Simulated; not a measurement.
## CoP (Pnma, No. 62)

All values below come from PBE-D3(BJ) (plane waves, PAW).

Settings: plane-wave cutoff 500 eV, no spin polarisation, scalar-relativistic PAW data made under PBE.

Cell: relaxed at this level.

For CoP (Pnma, No. 62), the volume per atom is 11.07 Å³/atom.

Note: the volume lies 5 % below that of the published cell.

Computed values are for the static lattice.

Cost on a shared machine: very roughly 6 core-minutes.

The program is an electronic-structure code.
